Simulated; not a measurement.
The crystal is the cubic spinel phase of silicon nitride, γ-Si3N4, which is made under high pressure.

Data:

```
N4Si3
1.0
    5.46990     0.00000     0.00000
   -2.73495     4.73707     0.00000
    2.73495     1.57902     4.46616
Si N
6 8
Cartesian
  2.73495   4.73707   1.67481
  1.36748   5.52659   3.90789
  2.73495   3.15805   3.90789
  4.10243   5.52659   3.90789
  2.73495   1.57902   1.11654
  0.00000   3.15805   2.23308
  0.00000   3.15805   0.46002
  4.02220   3.99388   2.82410
  5.46990   1.48639   2.82410
  1.44770   3.99388   2.82410
  2.73495   1.57902   2.88960
  4.18265   0.74320   0.52552
  2.73495   3.25068   0.52552
  1.28725   0.74320   0.52552
```

The cell was relaxed by PBE-D3(BJ); by r2SCAN it stands under a pressure of -0.7 GPa.

Transport runs along the normal of the first two printed cell vectors, the (111) plane of the conventional cell.

The gap is the functional's own, uncorrected, and κ follows it; spin-orbit coupling is left out. Mid-gap means the computed energy nearest the middle.

Question: Estimate the band gap and the smallest decay constant κ at mid-gap that r2SCAN returns for this system.

Answer: Gap 4.02 eV on a 8×8×8 mesh; κ = 0.312 1/Å, at the zone centre.
